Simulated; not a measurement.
```yaml
crystal:
  lattice:
    - [15.50000, 0.00000, 0.00000]
    - [0.00000, 16.50000, 0.00000]
    - [0.00000, 0.00000, 5.92419]
  atoms:
    - { symbol: Cu, position: [0.36233, 0.42534, 0.99999] }
    - { symbol: Cu, position: [0.36233, 0.57466, 0.99999] }
    - { symbol: Cu, position: [0.40377, 0.50000, 0.33881] }
    - { symbol: Cu, position: [0.45189, 0.42172, 0.66118] }
    - { symbol: Cu, position: [0.45189, 0.57828, 0.66118] }
    - { symbol: Cu, position: [0.50000, 0.35067, 0.00000] }
    - { symbol: Cu, position: [0.50000, 0.50000, 0.00000] }
    - { symbol: Cu, position: [0.50000, 0.64933, 0.00000] }
    - { symbol: Cu, position: [0.54811, 0.42172, 0.33882] }
    - { symbol: Cu, position: [0.54811, 0.57828, 0.33882] }
    - { symbol: Cu, position: [0.59623, 0.50000, 0.66119] }
    - { symbol: Cu, position: [0.63767, 0.42534, 0.00001] }
    - { symbol: Cu, position: [0.63767, 0.57466, 0.00001] }
```

The numbers are results of PBE (plane waves to 420 eV, PAW), not measurements. Mesh 1×1×10. No spin polarisation. Periodic along z alone, with about 11 Å of vacuum beside it. A model structure. It keeps the symmetry and period of its start, so it need not be a minimum against all distortions. Buckling under compression is shut out by symmetry and the short period.

**Question.** Say what this body is, and give its properties.

**Answer.** Bare Cu wire along [111], 13 atoms a period. An idealised model, cut from the bulk lattice.
* **largest distance between nuclei across the axis**: 4.93 Å
* **energy over the bulk Cu**: +996 meV/atom
* **PBE gap**: none (under 0.01 eV)
* **work function (PBE)**: 4.34 eV
* **axial stiffness dF/dε**: 36 nN
